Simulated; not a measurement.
The parent structure is GaP in the zinc blende structure (space group F-43m, No. 216; a = 5.5060 Å). Axes: x, y, z lie along the cube axes.

Computed with DFT with PBE, PAW potentials and a 420 eV plane-wave cutoff, spin-orbit coupling left out.

Strains are applied to the cell and any free atomic positions relax.

One change was made to it. Results:

| quantity | base | after |
|---|---|---|
| band gap | 1.58 eV | 1.43 eV |
| energy relative to the base (free energy F) | 0 meV/atom | +1.8 meV/atom |
| pressure (mean of the normal stresses, compression positive) | 0.01 GPa | -1.10 GPa |
| electron mass | 0.10 mₑ (at Γ) | 0.094 mₑ (at Γ) |

Question: Which of these changes matches the shifts?
A. uniaxial strain ε_zz = +1.50 %
B. uniaxial strain ε_zz = +2.50 %
C. uniaxial strain ε_zz = +1.00 %

Answer: A, uniaxial strain ε_zz = +1.50 %. For comparison, the band gap in the other runs: uniaxial strain ε_zz = +1.00 % gives 1.48 eV; uniaxial strain ε_zz = +2.50 % gives 1.33 eV.

Effective masses come from finite differences of ±0.01 Å⁻¹. Semilocal Kohn–Sham gaps tend to fall short of experiment. Whether these cells are dynamically stable was not tested.
